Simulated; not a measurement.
Start of a relaxation of (Sr,Ba)TiO3 alloy cell Ba3SrTi4O12 (perovskite start), prepared with a machine-learned potential:

```xyz
20
Lattice="4.0349 4.0519 -0.0023 -4.0373 4.0543 0.0045 -0.0068 0.0023 8.0578" Properties=species:S:1:pos:R:3 pbc="T T T"
Sr     0.0027    -0.0985    -0.0039
Ba     0.0001    -0.0451     4.0210
Ba     0.0026     4.0082    -0.0042
Ba    -0.0042     4.0231     4.0197
Ti     1.9469     1.9380     2.0472
Ti     2.0757     1.9437     6.1238
Ti    -2.0770     1.9462     1.9179
Ti    -1.9483     1.9376     5.9919
O      2.0373     2.0874    -0.0278
O      2.0172     2.0703     3.9775
O     -2.0334     2.0961     0.0191
O     -2.0194     2.0666     4.0666
O     -2.0068     4.1305     1.9822
O     -2.0662     4.1399     6.0829
O      2.0638     4.1369     1.9614
O      2.0053     4.1308     6.0700
O      0.0446     2.0547     1.9744
O     -0.0480     2.0570     6.0689
O      0.0514     6.1408     1.9747
O     -0.0551     6.1400     6.0742
```

Computed with PBE (plane waves to 420 eV, PAW). Spin–orbit coupling is left out; the runs are not spin-polarised. Its k-point mesh 4×4×3, Fermi–Dirac width 0.01 eV.

Held fixed: nothing of the cell; free forces relaxed under 0.03 eV/Å.

Question: What does it relax into, and how much energy is released?

Answer: The energy falls by 0.067 eV, and the end has space group Cm.

```xyz
20
Lattice="3.9656 4.0769 -0.0155 -3.9656 4.0770 -0.0154 0.0001 -0.0308 8.1078" Properties=species:S:1:pos:R:3 pbc="T T T"
Sr     0.0029    -0.1048     0.0726
Ba     0.0025    -0.0578     4.0895
Ba     0.0035     4.0408     0.0156
Ba     0.0029     4.0249     4.0740
Ti     1.9774     1.9257     2.0865
Ti     1.9818     1.9161     6.1890
Ti    -1.9746     1.9262     2.0867
Ti    -1.9740     1.9164     6.1889
O      2.0021     2.0943    -0.0758
O      1.9848     2.0538     3.9507
O     -1.9962     2.0948    -0.0760
O     -1.9788     2.0537     3.9512
O     -2.0101     4.1582     1.9392
O     -2.0039     4.1481     6.0683
O      2.0172     4.1586     1.9388
O      2.0091     4.1481     6.0685
O      0.0041     2.0801     1.9412
O      0.0024     2.0825     6.0417
O      0.0040     6.1668     1.9200
O      0.0021     6.1484     6.0321
```
